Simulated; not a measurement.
# CdTe: response to strain

Consider CdTe in the zinc blende structure (space group F-43m, No. 216).

```
CdTe
1.0
    0.00000     3.24436     3.24436
    3.24436     0.00000     3.24436
    3.24436     3.24436     0.00000
Cd Te
1 1
Direct
  0.00000   0.00000   0.00000
  0.25000   0.25000   0.25000
```

Strains are applied to the cell and any free atomic positions relax.

The values are results of plane-wave PAW DFT at the PBEsol level (unnamed code 420 eV), scalar-relativistic without spin-orbit coupling, not measurements.

```csv
isotropic strain (%),pressure (GPa)
-3,4.7
-2.5,3.8
-1.5,2.1
-1,1.4
-0.5,0.7
0,0.0
1,-1.1
2.5,?
3,-3.0
```

Task: Fit P = P₀ − Bδ + Cδ² with δ = (1 + ε)³ − 1 to the rows shown and predict the withheld row.

Result: Least squares on the printed values gives P₀ = 0.0 GPa, B = 43.1 GPa, C = 116 GPa (largest residual 0.1 GPa); this predicts -2.6 GPa, and the run gives -2.6 GPa, in agreement.

No phonon test of stability was made.
